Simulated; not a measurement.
Consider Al2Au (space group Fm-3m, No. 225; relaxed with 0.1 eV smearing).

```
Al2Au
1.0
    0.00000     3.00158     3.00158
    3.00158     0.00000     3.00158
    3.00158     3.00158     0.00000
Al Au
2 1
Direct
  0.25000   0.25000   0.25000
  0.75000   0.75000   0.75000
  0.00000   0.00000   0.00000
```

Cartesian axes are those of the cell as printed.

Level of theory: PBEsol, PAW, 420 eV (spin-orbit coupling left out).

Now apply this change: the cell is compressed by 1.00 % along z with no lateral relaxation, atoms relaxed at fixed cell.

Predict the stress tensor and what it implies for the stiffness.

Stress of the strained cell less that of the base (GPa, compression positive):
```
    1.0     0.0     0.0
    0.0     1.0     0.0
    0.0     0.0     1.6
```

Then −Δσ_ii/ε with ε = -0.0100 gives relaxed-ion elastic constants: C33 ≈ 159 GPa, C13 ≈ 98 GPa and C23 ≈ 98 GPa.

Stability against distortions was not tested.
